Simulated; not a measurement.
A computed series for MoTe2: response to strain

Base system: MoTe2 in the 2H-MoS2 type structure (space group P6_3/mmc, No. 194; a = 3.5419 Å, c = 14.1820 Å; layered, stacked along the Cartesian z axis). Axes: x lies along a and z along c of the hexagonal cell.

Strains are applied to the cell and any free atomic positions relax.

All numbers come from r2SCAN+rVV10/PAW, scalar-relativistic without spin-orbit coupling, earlier PAW set.

Notes on the quantities. energy relative to the base: free energy F. The k-mesh is Γ-centred 11 × 11 × 3 and doesn't contain the K point, where band edges of 2H-MoTe2 lie, so gaps read on it can be slightly too large, and small shifts of the direct gap aren't to be trusted.

| case | energy relative to the base | band gap | smallest direct gap |
|---|---|---|---|
| base | 0 meV/atom | 0.87 eV | 1.09 eV |
| isotropic strain −2.54 % | +23 meV/atom | 0.78 eV | 1.13 eV |
| isotropic strain −1.26 % | +5.5 meV/atom | 0.84 eV | 1.18 eV |
| isotropic strain −0.62 % | +1.3 meV/atom | 0.86 eV | 1.13 eV |
| tensor shear ε_yz = −0.45 % | +0.1 meV/atom | 0.87 eV | 1.09 eV |

Spin-orbit coupling, missing from the scalar runs, can matter with Te. No phonon test of stability was made.
